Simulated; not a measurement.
A periodic model of amorphous silicon carbide (Si24C40):

```xyz
64
Lattice="8.8015 -0.1292 0.1565 -0.1292 8.7268 0.0408 0.1565 0.0408 8.9952" Properties=species:S:1:pos:R:3 pbc="T T T"
Si     4.7029     0.6830     0.6267
Si     5.7260     7.0422     5.6974
Si     4.1489     8.0320     2.5759
Si     5.9503     5.7388     3.6552
Si     8.6282     2.6300     9.0325
Si     3.6257     8.6751     5.9347
Si     2.9938     3.8472     8.8603
Si     2.6782     2.1819     2.2818
Si     2.5551     6.1939     1.5556
Si     2.0461     1.3308     6.7663
Si     0.1348     0.2152     2.3566
Si     0.8028     3.1345     4.4194
Si     7.5932     3.0933     6.1504
Si     1.2660     8.6511     8.7656
Si     7.9806     8.5539     6.5641
Si     0.0987     5.8344     3.4119
Si     6.4032     6.9081     9.0873
Si     4.6578     5.2672     0.8062
Si     1.4411     6.8360     5.9944
Si     6.3515     4.4729     7.4452
Si     3.3449     5.6744     4.0735
Si     0.1205     5.7343     8.8085
Si     3.9826     2.2047     5.0729
Si     1.7605     4.4358     6.6037
C      7.5267     6.6575     6.2583
C      6.8596     3.3374     0.9738
C      5.8025     7.6260     3.8088
C      7.7998     2.0506     4.5635
C      5.1483     3.6008     2.8365
C      7.4456     6.0463     7.6836
C      7.8968     1.8911     7.4959
C      1.7602     5.0392     2.9226
C      1.6272     3.6024     2.8056
C      2.6971     1.2198     8.4614
C      7.3746     4.9751     2.7253
C      3.5869     4.4830     7.2600
C      6.7567     3.5341     2.4962
C      4.7319     4.7859     6.5890
C      5.9072     3.9243     0.1885
C      2.6091     8.4371     3.5880
C      2.1942     2.7244     5.5948
C      1.8272     0.6374     3.0287
C      4.8323     5.3969     5.2662
C      7.1530     0.5518     7.9875
C      7.6473     5.9969     1.5262
C      2.6975     7.4192     4.6753
C      1.0575     7.0128     0.7531
C      6.4215     0.8454     1.3436
C      7.4121     0.5447     0.4273
C      4.6181     4.9492     2.6643
C      5.5818     8.6034     8.1442
C      7.6028     0.6196     4.8761
C      0.0103     0.9713     0.6466
C      4.3056     2.5412     3.2212
C      3.2331     2.0178     0.4585
C      0.1271     4.5331     5.5102
C      6.9076     0.0353     3.7658
C      8.6298     5.9348     5.4244
C      1.1249     4.1251     8.4819
C      7.2428     2.3097     3.2388
C      6.8543     1.0694     2.7167
C     -0.0366     7.0867     1.9316
C      0.9567     8.4384     6.9002
C      4.9274     8.0431     6.9597
```

The numbers are results of PBE, scalar-relativistic without spin-orbit coupling (plane waves to 420 eV, PAW), not measurements.

A CHGNet melt-quench gave the starting glass, which DFT then relaxed. The hot cell started wider than the set density and was brought back towards it in steps. It is the lowest in DFT energy of 2 quenches. It is a model cell: composition and starting density were chosen by hand, and all elements were melted together. No dispersion term was used. A short ab initio anneal came between quench and relaxation. Its density started from a set value of 2.76 and ended at 2.78 g/cm³. The quench (nominally 860 K/ps over its main leg) was far faster than any real one, so the model tends to hold more defects than a real film. One small periodic cell is one sample of the glass; other quenches scatter about these values. Volume and shape were free in the relaxation. Stress components on the final sampling reach 0.5 GPa. On a 2×2×2 Γ-centred mesh force components of up to 0.28 eV/Å stay, since the relaxation ran on one k-point at (1/4, 1/4, 1/4).

Cut-offs for bonds: Si-Si 2.66 Å, Si-C 2.20 Å, C-C 1.80 Å.

Problem. Give the coordination numbers, mean bond lengths and angles.

Solution. 
```
Quantity                                                          Value
-----------------------  ----------------------------------------------
Mean coordination of Si  4.42 (2 with 3, 12 with 4, 8 with 5, 2 with 6)
Mean coordination of C                      3.55 (18 with 3, 22 with 4)
Mean Si-C bond                     1.923 Å (spread 0.071 Å, 78 counted)
Mean C-C bond                      1.495 Å (spread 0.077 Å, 32 counted)
Mean Si-Si bond                    2.474 Å (spread 0.112 Å, 14 counted)
Bond angle at Si                              mean 103.7°, spread 26.3°
Bond angle at C                               mean 111.8°, spread 15.1°
```
